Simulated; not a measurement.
Worked example: self-consistent single point of Hf₂Hg (I4mm, 3 atoms in the cell) in the unnamed code.

Computed with PBEsol, default PAW files made with PBE (plane waves; the unnamed code).

```
CELL_PARAMETERS angstrom
     -1.66004     1.66004     5.78415
      1.66004    -1.66004     5.78415
      1.66004     1.66004    -5.78415
ATOMIC_POSITIONS crystal
  Hf 0.67005 0.67005 0.00000
  Hf 0.33427 0.33427 0.00000
  Hg 0.00000 0.00000 0.00000
```

Reference input (self-consistent single point, DFT, PBEsol, plane waves, default PAW files made with PBE): basis.ecutwfc = 30.9 Ry; kpoints.mp_grid.grid = 12 12 12; hamiltonian.xc = pbesol; hamiltonian.pseudopotentials = {kind: paw} (the program's default PAW files); scf.occupations.method = fermi_dirac; scf.occupations.width = 0.0073 Ry. This run's input differs from it in these lines:

Unnamed-code input:
```diff
@@ -13,3 +13,3 @@
 kpoints:
-  mp_grid: { grid: [12, 12, 12] }
+  mp_grid: { grid: [20, 20, 20] }
 hamiltonian:
@@ -18,3 +18,3 @@
 scf:
-  occupations: { method: fermi_dirac, width: 0.0073 Ry }
+  occupations: { method: cold, width: 0.022 Ry }
 output:
```

Output, abridged:

```
SCF iter   1: F=—  HF=-44864.641068 eV  |F-HF|=—  |Δ(HF+E_count)|=         —  Δρ=4.45e-3  dr2=1.20e-2  ethr=1.77e-3  ⟨swp⟩=4.3  Hψ=83393  notcnv=0
all-band conjugate gradients solve this SCF's bands
preconditioner: auto → Kerker (q_TF=auto, 2.784 Å⁻¹)
SCF iter   2: F=—  HF=-44864.640516 eV  |F-HF|=—  |Δ(HF+E_count)|=   5.52e-4  S|Δr|=    0.00e0  Δρ=2.60e-3  dr2=4.83e-3  ethr=1.67e-5  ⟨swp⟩=2.0  Hψ=39511  notcnv=0
   [... lines left out ...]
SCF iter   6: F=—  HF=-44864.639726 eV  |F-HF|=—  |Δ(HF+E_count)|=   5.13e-7  S|Δr|=    0.00e0  Δρ=3.16e-5  dr2=8.44e-7  ethr=1.56e-8  ⟨swp⟩=2.2  Hψ=44538  notcnv=0
SCF iter   7: F=—  HF=-44864.639726 eV  |F-HF|=—  |Δ(HF+E_count)|=   3.87e-7  S|Δr|=    0.00e0  Δρ=1.57e-5  dr2=1.70e-7  ethr=1.17e-9  ⟨swp⟩=2.2  Hψ=48817  notcnv=0
SCF iter   8: F=-44864.639726 eV  HF=-44864.639726 eV  |F-HF|=3.34e-8  |Δ(HF+E_count)|=   7.23e-8  S|Δr|=    0.00e0  Δρ=7.22e-6  dr2=4.34e-8  ethr=1.39e-10  ⟨swp⟩=9.3  Hψ=130754  notcnv=0
SCF 1 converged in 8 iterations: F = -44864.639726 eV  dr2 = 4.34e-8
Stability not checked (fill_not_monotonic)
Free energy (F): -44864.639726 eV
Internal energy: -44864.620608 eV  (E = F + TS)
E sigma→0 (E₀):  -44864.633353 eV
Entropy (-TS):   -0.019118 eV (-6.373 meV/atom)
Fermi energy:    19.761348 eV
--- Forces (eV/Å), atoms counted from 1 ---
  atom   1  Hf    -0.00000000     0.00000000    -0.50374293
  atom   2  Hf     0.00000000     0.00000000     0.38043559
  atom   3  Hg     0.00000000     0.00000000     0.12323031
--- Stress (GPa, compression-positive) ---
       -1.560598       0.000000      -0.000000
        0.000000      -1.560598      -0.000000
       -0.000000       0.000000      -0.593637
  P = ⅓ Tr σ = -1.2383 GPa (-12.383 kbar)
  The stress holds the Pulay correction. Without it, at fixed plane waves, as pw.x and ABINIT print it: P = -1.2829 GPa
```

The run converged in 8 iterations. Against the reference run the free energy goes up by 10.0 meV/atom, the pressure hardly changes (-1.21 to -1.24 GPa) and the largest force hardly changes (0.509 to 0.504 eV/Å).

The starting cell comes from a database of computed structures (which also holds hypothetical and non-ambient phases and stackings), without a prior relaxation at this level. Its lattice was rescaled by up to half a per cent. One atom was moved a little off its site on purpose. The unnamed code's pressure includes its estimate of the finite-basis (Pulay) stress.

Cost on one core of a shared machine: roughly 2 min.
